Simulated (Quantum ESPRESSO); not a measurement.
A working Quantum ESPRESSO input for TiO₂ (P4_2/mnm, 6 atoms in the cell) (DFT, revPBE, plane waves, PseudoDojo standard norm-conserving (PBE) pseudopotentials):

```fortran
&CONTROL
  calculation = 'scf'
  prefix = 'tio2'
  outdir = './tmp'
  pseudo_dir = './'
  tprnfor = .true.
  tstress = .true.
/
&SYSTEM
  ibrav = 0
  nat = 6
  ntyp = 2
  ecutwfc = 85
  occupations = 'fixed'
  nbnd = 28
  input_dft = 'revpbe'
/
&ELECTRONS
  conv_thr = 1e-10
/
ATOMIC_SPECIES
Ti    47.8670  Ti.upf
O     15.9990  O.upf
ATOMIC_POSITIONS {crystal}
Ti    0.5000000000    0.5000000000    0.0000000000
Ti    0.0000000000    0.0000000000    0.5000000000
O     0.6956800000    0.6956800000    0.5000000000
O     0.3043200000    0.3043200000    0.5000000000
O     0.8043200000    0.1956800000    0.0000000000
O     0.1956800000    0.8043200000    0.0000000000
K_POINTS {automatic}
4 4 6  0 0 0
CELL_PARAMETERS {bohr}
   8.8445551010     0.0000000000     0.0000000000
   0.0000000000     8.8445551010     0.0000000000
   0.0000000000     0.0000000000     5.6899578023
```

The run converged in 19 iterations: free energy E − TS -5041.7689 eV; top of the valence band (on the code's own zero) 8.45 eV; gap on the k-point mesh 1.77 eV; pressure -4.68 GPa; largest force (vector length) 0.234 eV/Å. Each of these slips is then made, one at a time:

(1)
```diff
-  calculation = 'scf'
+  calculation = 'SCF-run'
```

(2) The line is moved from &ELECTRONS up into &SYSTEM:
```diff
+  conv_thr = 1e-10
-  conv_thr = 1e-10
```

Q: What happens in each case?

A: 
(1) A value that the program does not know. The program stopped before any SCF iteration.
```
Error in routine  control_checkin (1):
calculation "SCF-run" not allowed
```

(2) A keyword in the wrong namelist. The program stopped before any SCF iteration.
```
Error in routine  read_namelists (1):
bad line in namelist &system: "  conv_thr = 1e-10" (error could be in the previous line)
```

The starting cell comes from a database of computed structures (which also holds hypothetical and non-ambient phases and stackings), without a prior relaxation at this level. Its lattice was rescaled by a random factor within 2.5 % of one. In the base run, with a pressure of about -5 GPa the cell is away from its equilibrium volume at this level.

Left out of this page: 3 runs of the series outside the window shown, repeating another row's setting, or not comparable.
